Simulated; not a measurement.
**A computed series for hypothetical CdI2 type SiO2: pressure series**

Take SiO₂ in the CdI2 type structure (space group P-3m1, No. 164; a hypothetical phase, not in the database extracts checked; layered, stacked along the Cartesian z axis) as the base.

```yaml
crystal:
  lattice:
    - [2.67027, 0.00000, 0.00000]
    - [-1.33513, 2.31252, 0.00000]
    - [0.00000, 0.00000, 4.54215]
  atoms:
    - { symbol: Si, position: [0.00000, 0.00000, 0.00000] }
    - { symbol: O, position: [0.66667, 0.33333, 0.19876] }
    - { symbol: O, position: [0.33333, 0.66667, 0.80124] }
```

Cell and atoms are relaxed at each pressure.

All numbers come from r2SCAN+rVV10 (PAW, no spin-orbit coupling).

Two rows of this table had their results exchanged by mistake.

```csv
pressure,volume per atom (Å³),shortest distance (Å),band gap
pressure −1 GPa,9.64,1.788,7.21 eV
pressure 7 GPa,6.68,1.709,8.30 eV
pressure 15 GPa,8.07,1.766,7.49 eV
pressure 50 GPa,7.09,1.729,8.20 eV
pressure 75 GPa,8.53,1.776,7.32 eV
pressure 100 GPa,6.37,1.691,8.17 eV
```

Task: Which two?

Result: The rows for pressure 7 GPa and pressure 75 GPa: the volume has to fall steadily with pressure, so 8.53 Å³ belongs to pressure 7 GPa and 6.68 Å³ to pressure 75 GPa.

From pressure 75 GPa on, the axis ratio c/a lies over 15 % below the base's, so the cell there is far from its starting form. Load acts through the strain it causes; cell and atoms are relaxed under it. Stability against distortions was not tested. No other phases were tried under pressure.
